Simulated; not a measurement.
Consider this model of liquid or glassy (it is in mid-quench) Si26O36C8. The frame is taken from the quench, at a set temperature of 2392 K (mean kinetic temperature of the ramp that ends there 2583 K), run with the CHGNet potential and a short-range wall. O atoms were pushed apart under 1.9 Å during the dynamics, to hinder bonds among them. The volume is set by the preparation, not predicted. It is a model cell: composition and starting density were chosen by hand, and all elements were melted together. Levels lie close to the Fermi energy in this frame, and no moments were tried. The stretch lasted under a few ps.

```xyz
70
Lattice="10.1941 0.0000 0.0000 0.0000 10.1941 0.0000 0.0000 0.0000 10.1941" Properties=species:S:1:pos:R:3 pbc="T T T"
Si     5.6854     9.5004     4.5509
Si     1.5391     6.2196     0.5972
Si     7.9468     7.4430     8.5627
Si     8.0848     0.0153     3.2287
Si     1.6039     5.2011     5.7369
Si     4.6153     1.6432     0.2948
Si     9.3808     1.2440     6.8167
Si     6.2971     6.9376     2.8015
Si     2.7182     7.7724     7.1767
Si     7.1756     2.7009     1.6846
Si     2.1572     1.9836     5.8431
Si     1.7703     7.5656     4.2513
Si     5.4239     8.9059     7.2402
Si     4.8766     5.0479     3.0617
Si     6.6359     7.7535     0.7846
Si     0.2027     3.4047     1.1442
Si     0.0564     0.7621     0.0724
Si     4.4676     5.1352     0.0373
Si     8.7093     4.8168     6.8511
Si     0.5583     8.0815     9.2664
Si     6.3188     2.1086     7.2717
Si     7.5860     4.8239     0.0430
Si     8.1217     0.4089     9.6787
Si     3.3564     0.8129     3.0032
Si     3.7752     2.4336     8.4300
Si     0.5307     9.7406     2.1746
O      2.9409     6.0541     6.5407
O      5.6399     8.4137     5.5910
O      2.0405     9.9423     2.5054
O      4.1243     7.9399     7.7412
O      7.5132     9.3146     0.2561
O      2.1129     3.6165     5.5570
O      0.4736     1.8995     6.0715
O      9.6552     6.9438     2.1277
O      3.3920     1.3506     9.4375
O      7.0761     0.5958     4.3378
O      3.9033     4.6350     1.6419
O      6.7956     9.1426     3.2028
O      9.5210     1.6706     8.4028
O      5.7449     4.5063     6.1847
O      7.9860     6.1059     7.5487
O      5.8635     4.3301     9.8076
O      9.5368     9.7665     3.6560
O      7.3051     8.3909     7.5767
O      4.0668     1.7862     1.9430
O      1.8309     8.5052     8.2382
O      7.0252     0.9204     8.4176
O      3.3248     1.7653     6.8102
O      7.3162     6.2669     1.1859
O      7.9778     4.0582     1.4728
O      2.2951     8.6773     5.3384
O      1.2084     2.1084     0.9156
O      0.9801     4.6952     1.3039
O      0.2217     4.9904     6.4656
O      1.4706     5.8810     4.3318
O      8.2424     2.3414     5.5378
O      6.0075     2.3402     0.6284
O      9.4010     8.1334     8.5417
O      4.5172     9.7617     3.4424
O      2.8597     7.7461     2.9253
O      1.0145     9.6820     9.8674
O      2.7454     1.1215     4.4146
C      6.3251     3.9737     7.0455
C      6.3747     2.5102     3.3680
C      5.5742     3.6418     3.2932
C      8.2539     1.3539     1.8670
C      0.3255     7.7806     2.3449
C      7.2395     1.9649     4.6074
C      1.8950     7.2581     1.9511
C      9.4099     0.6778     1.6046
```

All values below come from PBE, scalar-relativistic without spin-orbit coupling (plane waves to 420 eV, PAW). Sampling: the zone centre alone; Fermi-Dirac width 0.1 eV; no spin polarisation. One k-point is coarse where levels lie close to the Fermi energy, as here: forces can move by some tenths of an eV/Å on a denser mesh.

What static pressure (without the ions' kinetic part) does the frame have on this sampling and cutoff?

4.45 GPa

Which atoms bear the largest forces, and how large is the r.m.s. force component?

C65 (8.47 eV/Å along [0.58, -0.80, 0.18]), Si25 (8.27 eV/Å along [0.18, 0.48, -0.86]), O44 (7.92 eV/Å along [-0.74, 0.54, -0.41]), Si1 (7.31 eV/Å along [0.16, 0.43, -0.89]), Si9 (6.46 eV/Å along [-0.20, -0.47, -0.86]), O36 (6.38 eV/Å along [-0.05, 0.47, 0.88]), Si14 (6.21 eV/Å along [-0.67, 0.63, -0.40]), Si11 (6.12 eV/Å along [-0.51, 0.36, -0.78]). The r.m.s. component is 2.33 eV/Å.
